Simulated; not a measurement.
Consider In2HgTe4 (space group I-4, No. 82; a = 6.2314 Å, c = 12.4046 Å).

Structures relaxed with PBEsol, PAW, 420 eV (spin-orbit coupling left out).

Base:

Simulated powder pattern, Cu Kα1, λ = 1.54056 Å (kinematic, ideal powder, no thermal factors, no anomalous dispersion; the 14 strongest lines at most, above 2 %, up to 2θ = 90°):

| 2θ (°) | I/Imax (%) | hkl |
|---|---|---|
| 20.14 | 6.5 | (110) |
| 24.77 | 100 | (112) |
| 25.84 | 7.3 | (103) |
| 32.12 | 10 | (202) |
| 32.91 | 13 | (211) |
| 35.36 | 7.4 | (114) |
| 40.93 | 24 | (220) |
| 41.03 | 47 | (204) |
| 48.43 | 27 | (312) |
| 48.60 | 13 | (116) |
| 59.27 | 6.8 | (400) |
| 65.37 | 11 | (136) |
| 74.61 | 12 | (244) |
| 74.81 | 6.1 | (228) |

Modification: every lattice vector is shortened by 2.25 %, atoms relaxed at fixed cell.

Question: How do the reflections move or split?

Answer: 
Simulated powder pattern, Cu Kα1, λ = 1.54056 Å (kinematic, ideal powder, no thermal factors, no anomalous dispersion; the 14 strongest lines at most, above 2 %, up to 2θ = 90°):

```tsv
2θ (°)	I/Imax (%)	hkl
20.60	6.0	(110)
25.34	100	(112)
26.44	7.9	(103)
32.88	11	(202)
33.69	15	(211)
36.21	8.9	(114)
39.87	7.5	(123)
41.92	22	(220)
42.02	45	(204)
45.24	7.4	(301)
49.62	24	(312)
49.80	12	(116)
67.07	10	(136)
76.63	9.9	(244)
```

The indices refer to the base's conventional cell; one index is shown for lines that coincide.

The cells carry an imposed strain or load. No phonon test of stability was made.
